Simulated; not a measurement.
Consider InAs in the zinc blende structure (space group F-43m, No. 216).

```
InAs
1.0
    0.00000     3.09331     3.09331
    3.09331     0.00000     3.09331
    3.09331     3.09331     0.00000
As In
1 1
Direct
  0.75000   0.75000   0.75000
  0.00000   0.00000   0.00000
```

Cartesian axes are those of the cell as printed.

Method: DFT with PBE, PAW potentials and a 420 eV plane-wave cutoff, no spin-orbit coupling, earlier PAW set.

For the base:

| Quantity | Value |
|---|---|
| Pressure | 0.0 GPa |

The change: the symmetric strain tensor [-0.0134 0.0198 -0.0210; 0.0198 -0.0148 -0.0043; -0.0210 -0.0043 0.0219]; the atoms relax in the strained cell.

**Question.** Predict the new energy relative to the base and pressure.

**Answer.** The energy increases by 14 meV/atom; the pressure (mean of the normal stresses, compression positive) goes from zero to 0.4 GPa.

No phonon test of stability was made. The final runs are not spin-polarised. Gaps under 0.05 eV, about the width of the smearing, are given as zero.
